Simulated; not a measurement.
**InP: alloy series**

Consider InP in the zinc blende structure (space group F-43m, No. 216; a = 5.9595 Å).

The other end (x = 1) is InAs in the zinc blende structure (space group F-43m, No. 216): 29.59 Å³/atom, gap zero.

As replaces a fraction x of P; each row is one arrangement (x, atoms in the cell, starting space group or random), fully relaxed.

Computed with an electronic-structure code, PBE, PAW, cutoff 420 eV, spin-orbit coupling left out.

Candidates:
(a) x(As) = 0.75, 8 atoms, Cm
(b) x(As) = 0.25, 8 atoms, P-4m2
(c) x(As) = 0.5, 8 atoms, Pmn2_1

Base values:

The volume per atom is 26.46 Å³.

Problem. Order them by volume per atom, highest first.

Solution. (a) x(As) = 0.75, 8 atoms, Cm (28.77 Å³), (c) x(As) = 0.5, 8 atoms, Pmn2_1 (27.98 Å³), (b) x(As) = 0.25, 8 atoms, P-4m2 (27.21 Å³)

Each cell is one ordered arrangement of few atoms, which overstates ordering effects compared with a random alloy. Whether these cells are dynamically stable was not tested. All final runs are without spin polarisation. Gaps under 0.05 eV, about the width of the smearing, are given as zero. The zero or small gap of In4As3P, InAs, In4AsP3 and In2AsP can change with the level of theory.
